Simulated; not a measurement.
NH2 on the 1x1 (0001) surface of corundum (cut with top plane Al), one in a 1x1 cell, started at the site 'top O'

Host crystal: corundum, with a band gap (PBE, scalar-relativistic without spin-orbit coupling).

Level of theory: PBE (plane waves to 420 eV, PAW).

Set-up: 23 atoms, 6.7 Å thick at the start under the adsorbate (thin: gaps and levels are the slab's own); mesh 6x6x1; 0.01 eV smearing; dipole correction on; 9 atoms held, the rest relaxed; no symmetry held; spin-polarised, no spin-orbit, no U, no dispersion correction. The starting moment vanished. At the end it is bonded to Al + O. In PBE this state lies 2.98 eV over the lowest of the starts that converged ('hollow Al-O-O-O over O at depth 2.3 Å').

```yaml
adsorption energy against NH3(g) − ½ H2(g): 4.07 eV
gap_of_the_slab: none (an odd number of electrons without a moment leaves a band partly filled; the 0.15 eV between the highest filled and lowest empty levels only reflects the coarse k-mesh)
highest_filled_level_below_the_top_vacuum_level: 3.27 eV
change_of_the_step_from_the_bottom_to_the_top_vacuum_level_against_the_clean_slab: 0.38 eV
energy_released_by_relaxation: 3.48 eV
height of the binding atom over the mean of the host atoms within 0.3 Å of the top one: 0.698 Å
magnetic_moment_of_the_cell: 0.00 μB
nearest_host_atoms_of_the_binding_atom: O at 1.48 Å, Al at 2.05 Å, O at 2.84 Å
largest_move_of_a_host_atom: 0.75 Å
caution: the clean host was not checked against rearrangement in a larger or rattled cell
cost: very roughly 50 core-minutes
```

A negative adsorption energy means that the adsorbate is more stable on the surface than in its reference.
